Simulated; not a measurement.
InAs: alloy series

Consider InAs in the zinc blende structure (space group F-43m, No. 216).

```
CELL_PARAMETERS angstrom
      0.00000     3.09316     3.09316
      3.09316     0.00000     3.09316
      3.09316     3.09316     0.00000
ATOMIC_POSITIONS crystal
  As 0.75000 0.75000 0.75000
  In 0.00000 0.00000 0.00000
```

The other end (x = 1) is CdAs in the zinc blende structure (space group F-43m, No. 216; a hypothetical phase, not in the database extracts checked): 28.84 Å³/atom, gap zero; this end may not be an ambient phase.

Cd replaces a fraction x of In; each row is one arrangement (x, atoms in the cell, starting space group or random), fully relaxed.

Computed with PBE, without spin-orbit coupling.

Notes on the quantities. deviation of the volume from the linear: Vegard-type) interpolation; mixing energy: to 0.01 eV only: unlike meshes or grids; against an end that may be hypothetical.

```json
[
 {"variant": "base", "shortest interatomic distance": "5.062 bohr", "density": "5.32 g/cm³", "deviation of the volume from the linear": "–", "mixing energy": "–"},
 {"variant": "x(Cd) = 0.333, 6 atoms, P3m1", "shortest interatomic distance": "(withheld)", "density": "5.34 g/cm³", "deviation of the volume from the linear": "0.0 %", "mixing energy": "-0.01 eV/atom"},
 {"variant": "x(Cd) = 0.333, 6 atoms, I-4m2", "shortest interatomic distance": "(withheld)", "density": "5.34 g/cm³", "deviation of the volume from the linear": "(withheld)", "mixing energy": "-0.01 eV/atom"},
 {"variant": "x(Cd) = 0.5, 4 atoms, P-4m2", "shortest interatomic distance": "(withheld)", "density": "5.36 g/cm³", "deviation of the volume from the linear": "0.0 %", "mixing energy": "-0.01 eV/atom"},
 {"variant": "x(Cd) = 0.667, 6 atoms, P3m1", "shortest interatomic distance": "4.986 bohr", "density": "5.37 g/cm³", "deviation of the volume from the linear": "0.0 %", "mixing energy": "0.00 eV/atom"}
]
```

Task: What belongs in the blanks?

Result: 
- x(Cd) = 0.333, 6 atoms, P3m1, shortest interatomic distance: 4.996 bohr
- x(Cd) = 0.333, 6 atoms, I-4m2, shortest interatomic distance: 5.017 bohr
- x(Cd) = 0.333, 6 atoms, I-4m2, deviation of the volume from the linear: +0.1 %
- x(Cd) = 0.5, 4 atoms, P-4m2, shortest interatomic distance: 5.023 bohr

Each cell is one ordered arrangement of few atoms, which overstates ordering effects compared with a random alloy. Stability against distortions was not tested. All final runs are without spin polarisation. An odd electron count without spin: CdIn2As3, CdAs and CdInAs2. A zero or small gap of InAs can be the functional's error rather than a property of the material.
